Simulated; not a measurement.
An input (r2SCAN/PAW, without spin-orbit coupling, earlier PAW set):

Input:
```yaml
crystal:
  lattice:
    - [0, 2.1701402613, 2.1701402613]
    - [2.1701402613, 0, 2.1701402613]
    - [2.1701402613, 2.1701402613, 0]
  atoms:
    - { symbol: N, position: [0, 0, 0] }
    - { symbol: Nb, position: [0.5, 0.5, 0.5] }
basis: { ecutwfc: 500, ecutrho_ratio: 4, xc_grid: 4, fft_grid_basis: typed }
kpoints: { mp_grid: { grid: [23, 23, 23] } }
hamiltonian:
  xc: r2scan
  dispersion: none
  pseudopotentials: { paw: { folder: ./paw }, kind: paw }
scf: { occupations: { method: fermi_dirac, width: 0.1 }, convergence: { dr2_threshold: 0.0000000002 } }
relax: { f_tol: 0.005, max_steps: 50 }
output: { forces: true, stress: true }
checkpoint: { write: state.ck, write_every: 1000 }
```

Task: Which symmetry and how many k-points will the program report, and about how many plane waves at Γ?

Result: Space group Fm-3m (ITA 225) with 48 operations, k-points 364 of 12167, and 531 plane waves at Γ.

Task: And the final pressure?

Result: 17.68 GPa (compression positive).

The cells carry an imposed strain or load. Whether these cells are dynamically stable was not tested. All final runs are without spin polarisation. The cell was made from NbN in the rock salt structure (space group Fm-3m, No. 225) by this change: isotropic strain −1.63 %.
